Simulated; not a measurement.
Cell and atoms of amorphous tantalum oxide (Ta16O39):

```xyz
55
Lattice="9.1726 0.0000 0.0000 0.0000 9.1726 0.0000 0.0000 0.0000 9.1726" Properties=species:S:1:pos:R:3 pbc="T T T"
Ta     0.4611     5.2640     6.8744
Ta     3.0940     0.9711     5.4462
Ta     5.5816     1.3736     2.7305
Ta     3.0251     3.5998     1.3081
Ta     2.5258     7.0596     5.3734
Ta     3.9510     4.0322     6.9953
Ta     7.4689     8.1618     1.4844
Ta     9.0049     0.5546     4.4620
Ta     1.4138     6.7998     0.0502
Ta     1.0491     1.2667     8.3677
Ta     7.0116     3.3286     8.3952
Ta     4.4583     6.8537     2.0869
Ta     6.2065     6.2475     5.9928
Ta     0.6087     3.6440     4.0919
Ta     7.2123     0.3710     7.1171
Ta     6.6174     4.6459     2.6825
O      2.2442     3.6442     3.0553
O      9.0494     3.5954     5.8455
O      6.4628     6.3991     1.5506
O      2.1243     4.2319     7.2022
O      6.0526     4.5846     7.0825
O      2.5517     1.3841     7.3027
O      8.4407     4.4804     8.2287
O      8.0706     6.2562     6.2188
O      9.1317     0.3900     6.6247
O      5.5437     8.4697     2.3126
O      1.3573     5.5011     4.9393
O      7.1277     0.9354     1.6701
O      2.0421     5.1075     0.7330
O      8.7746     2.1043     3.3960
O      6.1248     5.9687     4.1442
O      3.3817     7.2581     0.6615
O      4.5355     4.8905     2.1322
O      3.4218     6.9827     3.6328
O      1.4955     1.8312     4.7838
O      7.3236     8.5185     8.7798
O      6.1134     3.0450     3.5711
O      8.5366     8.4504     3.1259
O      8.3100     1.8658     8.4040
O      6.7547     3.6789     1.0251
O      4.3280     0.7572     4.0368
O      1.6149     6.9763     7.2109
O      8.9898     6.9461     0.9796
O      6.0800     7.9882     6.6070
O      3.6438     8.4506     6.1352
O      1.7160     2.4065     0.5528
O      1.5417     8.5754     4.7412
O      4.1061     5.8149     6.1328
O      4.2658     3.6916     8.8128
O      8.4588     4.6874     3.1225
O      4.0500     2.6967     5.7149
O      6.0483     1.8164     7.4639
O      7.2017     0.6306     5.1111
O      1.2303     8.8486     0.0117
O      4.3095     2.0371     1.6186
```

Computed with PBE, scalar-relativistic without spin-orbit coupling (plane waves to 420 eV, PAW). The usual formal charges leave 2 electrons over, so the level spacing at the Fermi energy parts defect or band states and needn't be the band gap.

It comes from a melt-quench run on a machine-learned potential (CHGNet), relaxed afterwards by DFT. O atoms were pushed apart under 1.9 Å during the dynamics, to hinder bonds among them. It is the lowest in DFT energy of 2 quenches. It is a model cell: composition and starting density were chosen by hand, and all elements were melted together. No dispersion term was used. A short ab initio anneal came between quench and relaxation. Its density started from a set value of 7.57 and ended at 7.57 g/cm³. The simulated quench (nominally 95 K/ps over its main leg) is rapid and tends to freeze in more defects than a deposited or slowly cooled glass has. A cell of this size samples the disorder only roughly. The volume was held where the preparation left it, at a PBE pressure of 3.2 GPa. Stress components on the final sampling reach 3.7 GPa. On a 2×2×2 Γ-centred mesh force components of up to 0.18 eV/Å stay, since the relaxation ran on the zone centre alone.

Cut-offs for bonds: Ta-Ta 3.12 Å, Ta-O 2.44 Å, O-O 1.58 Å. Two cations that share two anions don't count as bonded, nor two that share one unless they lie closer than Ta-Ta 3.04 Å.

Give the coordination numbers, mean bond lengths and angles.


The mean coordination of Ta by anions is 5.56 (7 with 5, 9 with 6); 2 close contacts or bonds to cations besides and the mean coordination of O is 2.28 (28 with 2, 11 with 3). The mean Ta-O bond is 1.988 Å (spread 0.110 Å, 89 counted). The mean Ta-Ta close contact comes out as 2.963 Å (spread 0.000 Å, 1 counted), the bond angle at Ta is mean 104.3°, spread 28.1° and the bond angle at O comes out as mean 127.8°, spread 22.6°.

List the pairs of like atoms that count as bonded by the rules above.

Ta1-Ta9 (2.96 Å).
